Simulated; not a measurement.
Base system: ZnSe in the zinc blende structure (space group F-43m, No. 216; a = 5.568 Å). Axes: x, y, z lie along the cube axes.

Structures relaxed with LDA/PAW, no spin-orbit coupling.

Base:

Simulated powder pattern, Cu Kα1, λ = 1.54056 Å (kinematic, ideal powder, no thermal factors, no anomalous dispersion; the 10 strongest lines at most, above 2 %, up to 2θ = 90°):

```
2θ (°)  I/Imax (%)    hkl
------  ----------  -----
27.73          100  (111)
46.07           73  (220)
54.63           43  (311)
67.20           11  (400)
74.18           17  (331)
85.34           23  (422)
```

Modification: the cell is stretched by 1.50 % along z with no lateral relaxation; the atoms relax in the strained cell.

**Question.** How do the reflections move or split?

**Answer.** 
Simulated powder pattern, Cu Kα1, λ = 1.54056 Å (kinematic, ideal powder, no thermal factors, no anomalous dispersion; the 10 strongest lines at most, above 2 %, up to 2θ = 90°):

| 2θ (°) | I/Imax (%) | hkl |
|---|---|---|
| 27.59 | 100 | (111) |
| 45.71 | 49 | (220) |
| 46.07 | 24 | (202) |
| 53.91 | 15 | (131) |
| 54.55 | 29 | (311) |
| 67.20 | 7.5 | (400) |
| 73.58 | 11 | (331) |
| 74.11 | 5.6 | (313) |
| 84.31 | 7.9 | (242) |
| 85.08 | 15 | (422) |

The indices refer to the base's conventional cell, oriented so that the second index, k (not the usual l), runs along the stretched z axis; lines with k = 0 therefore stay in place, and the others move to lower angle. One index is shown for lines that coincide. The weaker partner that splits from (400) is not among the 10 strongest lines. The space group is now I-4m2 (No. 119).

Whether these cells are dynamically stable was not tested.
